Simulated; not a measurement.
This concerns the reaction energy. Reaction: 1/3 Ga2O3 (C2/m) + 1/2 Zr (hcp) → 2/3 Ga (Cmce) + 1/2 ZrO2 (P2₁/c). Negative: the products are lower in energy.

Ga (Cmce), 4 atoms in the cell, k-point mesh 16×16×14 on the run's own vectors. Conventional cell: a = 4.591 Å, b = 7.735 Å, c = 4.577 Å, α = β = γ = 90.00°.

ZrO2 (P2₁/c), 12 atoms in the cell, k-point mesh 8×8×6 on the run's own vectors.
```yaml
crystal:
  lattice:
    - [5.18954, 0.00000, -0.01196]
    - [0.00000, 5.24210, 0.00000]
    - [-0.89210, 0.00000, 5.30369]
  atoms:
    - { symbol: Zr, position: [0.72423, 0.95621, 0.78997] }
    - { symbol: Zr, position: [0.27577, 0.04379, 0.21003] }
    - { symbol: Zr, position: [0.27577, 0.45621, 0.71003] }
    - { symbol: Zr, position: [0.72423, 0.54379, 0.28997] }
    - { symbol: O, position: [0.06499, 0.17363, 0.84999] }
    - { symbol: O, position: [0.93501, 0.82637, 0.15001] }
    - { symbol: O, position: [0.93501, 0.67363, 0.65001] }
    - { symbol: O, position: [0.06499, 0.32637, 0.34999] }
    - { symbol: O, position: [0.54902, 0.25676, 0.02446] }
    - { symbol: O, position: [0.45098, 0.74324, 0.97554] }
    - { symbol: O, position: [0.45098, 0.75676, 0.47554] }
    - { symbol: O, position: [0.54902, 0.24324, 0.52446] }
```

Ga2O3 (C2/m), 10 atoms in the cell, k-point mesh 12×6×12 on the run's own vectors.
```cif
data_Ga8O12
_chemical_formula_sum 'Ga8 O12'
_space_group_name_H-M_alt 'C2/m'
_space_group_IT_number 12
_space_group_name_Hall '-C 2y'
_cell_length_a 12.45487
_cell_length_b 3.08324
_cell_length_c 5.87725
_cell_angle_alpha 90.000
_cell_angle_beta 103.700
_cell_angle_gamma 90.000
loop_
_space_group_symop_operation_xyz
  'x, y, z'
  '-x, -y, -z'
  '-x, y, -z'
  'x, -y, z'
  'x+1/2, y+1/2, z'
  '-x+1/2, -y+1/2, -z'
  '-x+1/2, y+1/2, -z'
  'x+1/2, -y+1/2, z'
loop_
_atom_site_label
_atom_site_type_symbol
_atom_site_symmetry_multiplicity
_atom_site_Wyckoff_symbol
_atom_site_fract_x
_atom_site_fract_y
_atom_site_fract_z
_atom_site_occupancy
Ga1 Ga 4 i 0.15850 0.50000 0.31423 1
Ga2 Ga 4 i 0.08992 0.00000 0.79475 1
O1 O 4 i 0.49602 0.00000 0.25667 1
O2 O 4 i 0.17369 0.00000 0.56433 1
O3 O 4 i 0.16352 0.00000 0.10922 1
```
(The calculation used a cell of 10 atoms; values per cell refer to that cell.)

Zr (hcp, P6₃/mmc), 2 atoms in the cell, k-point mesh 24×24×12 on the run's own vectors. Conventional cell: a = b = 3.2306 Å, c = 5.1778 Å, α = β = 90.00°, γ = 120.00°.

Plane-wave PAW calculations with the program, its default PAW set, cutoff 420 eV, 500 eV for r2SCAN. The structures are at rest with PBE; other levels are single points on them, but for the rows marked own geometry. HSE06 runs on coarser k-point meshes, mended by the PBE difference between the two meshes. Some cells are metallic or hold partly filled levels, where a hybrid on a coarse mesh is less sure. Neutral cells; Fermi-Dirac smearing of at most 0.10 eV in the solids, energies taken to zero width. The lattices are those relaxed with PBE, so at other levels the solids can be strained, which adds to the spread. A dispersion term (D3(BJ), or D4 for r2SCAN) was computed beside these levels and is taken off wherever the name lacks it. Static lattices, no vibrational contributions. The structures are the rest points that the relaxations reached, not proven lowest.

**Question.** What is the computed value (r2SCAN)?

**Answer.** -2.15 eV, for 1/3 Ga2O3 (C2/m) + 1/2 Zr (hcp) → 2/3 Ga (Cmce) + 1/2 ZrO2 (P2₁/c).

**Question.** How does the value move with the functional?

**Answer.** 
| Method | value (eV) | less r2SCAN |
|---|---|---|
| PBE+D3(BJ) | -2.07 | 0.08 |
| r2SCAN+D4 | -2.14 | 0.01 |
| HSE06+D3(BJ) | -2.10 | 0.05 |
| r2SCAN (own geometry) | -2.14 | 0.01 |

The levels span 0.08 eV, from r2SCAN (-2.15) to PBE+D3(BJ) (-2.07).
